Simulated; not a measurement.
This input is the reference run, Pb in the fcc (Cu type) structure (space group Fm-3m, No. 225), computed with plane-wave PAW DFT at the PBE level (420 eV), no SOC, earlier PAW set:

Input:
```yaml
crystal:
  lattice:
    - [0, 2.517060101, 2.517060101]
    - [2.517060101, 0, 2.517060101]
    - [2.517060101, 2.517060101, 0]
  atoms:
    - { symbol: Pb, position: [0, 0, 0] }
basis: { ecutwfc: 420, ecutrho_ratio: 4, xc_grid: 2, fft_grid_basis: typed }
kpoints: { mp_grid: { grid: [16, 16, 16] } }
hamiltonian:
  xc: pbe
  dispersion: none
  pseudopotentials: { paw: { folder: ./paw }, kind: paw }
scf: { occupations: { method: fermi_dirac, width: 0.05 }, convergence: { dr2_threshold: 0.0000000001 } }
output: { forces: true, stress: true }
checkpoint: { write: state.ck, write_every: 1000 }
```

**Question.** Write the input for this change: a free-standing slab of 1 layer (1 atom, 1 a layer) is cut normal to [111], with 15 Å of vacuum and the in-plane cell held at bulk; forces were under the threshold from the start, so the atoms kept their bulk positions.

**Answer.** 
Input:
```yaml
crystal:
  lattice:
    - [3.5596605321, 0, 0]
    - [1.7798302661, 3.0827564497, 0]
    - [0, 0, 15]
  atoms:
    - { symbol: Pb, position: [0.3333333333, -0.1666666667, 0.5] }
basis: { ecutwfc: 420, ecutrho_ratio: 4, xc_grid: 2, fft_grid_basis: typed }
kpoints: { mp_grid: { grid: [15, 15, 1] } }
hamiltonian:
  xc: pbe
  dispersion: none
  pseudopotentials: { paw: { folder: ./paw }, kind: paw }
scf: { occupations: { method: fermi_dirac, width: 0.05 }, convergence: { dr2_threshold: 0.0000000001 } }
relax: { f_tol: 0.01, max_steps: 50 }
output: { forces: true, stress: true }
checkpoint: { write: state.ck, write_every: 1000 }
```
This is the input that was run; other choices of cell and start would serve too.

Whether these cells are dynamically stable was not tested.
